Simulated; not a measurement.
Structures of equal composition on the (111) surface of germanium: Sn on one of 1 atoms of the third shell, Cl on every dangling bond; Sn on one of 1 surface atoms, Cl on every dangling bond; Sn on one of 1 atoms under the surface, Cl on every dangling bond. The slabs share one bottom face, and each structure is named by its start. These are constructed structures in small cells; real faces may alloy, dewet or reconstruct in larger ones, and not all known structures of the face are among them. Slabs of about 15 Å with all that they carry, Fermi-Dirac smearing of 0.025 eV. Bottom of the slabs: built like the top, H on every dangling bond, free. Relaxed from the named starts with such symmetry as they have, on meshes of like density; energies extrapolated to zero smearing; no spin-orbit coupling, no U. Spin-polarised runs, if any, are marked in brackets, and their order is one that fits the cell; the others ran without spin.

The numbers are results of PBE (plane waves to 420 eV, PAW), not measurements.

Question: Order them by energy per 1x1 cell (lowest first) at the level PBE.

Answer: Sn on one of 1 atoms of the third shell, Cl on every dangling bond (0.000 eV, a narrow gap of 0.14 eV by band count), Sn on one of 1 surface atoms, Cl on every dangling bond (0.023 eV, a narrow gap of 0.14 eV by band count), Sn on one of 1 atoms under the surface, Cl on every dangling bond (0.143 eV)
